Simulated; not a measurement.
Consider C in the diamond structure (space group Fd-3m, No. 227).

C is taken in the cubic space group Fd-3m, origin choice 1 (No. 227), the diamond structure, Pearson symbol cF8. Lattice parameters: a = b = c = 3.560 Å, α = β = γ = 90.00°. C on 8b has 4 C at 1.542 Å (tetrahedral). (Neighbours: up to the widest gap in distance over summed covalent radii, below 1.35, at either atom.)
(The calculation used a cell of 2 atoms; values per cell refer to that cell.)

The values are results of Kohn–Sham DFT with the r2SCAN functional, run with PAW and 500 eV plane waves, without spin-orbit coupling, not measurements.

Carriers are added at fixed cell with a uniform background; the Fermi–Dirac width is that of 300 K.

One change was made to it. Results:

| quantity | base | after |
|---|---|---|
| Fermi level relative to the doped band's edge (positive inside the band; to 0.05 eV) | – | +1.75 eV |
| gap between the host's bands | 4.36 eV | 4.54 eV |

### Question
Name the change that was made.
A) electrons 2.0×10^22 cm⁻³
B) holes 7.0×10^20 cm⁻³
C) holes 2.0×10^22 cm⁻³
D) electrons 7.0×10^21 cm⁻³

### Answer
C, holes 2.0×10^22 cm⁻³. For comparison, the Fermi level from band edge in the other runs: electrons 7.0×10^21 cm⁻³ gives +0.75 eV; electrons 2.0×10^22 cm⁻³ gives +1.30 eV; holes 7.0×10^20 cm⁻³ gives +0.20 eV.

Carriers are added with a uniform compensating background; total energy and stress of such cells depend on the potential's zero and are not compared; many-body gap narrowing is missing at this level. Stability against distortions was not tested.
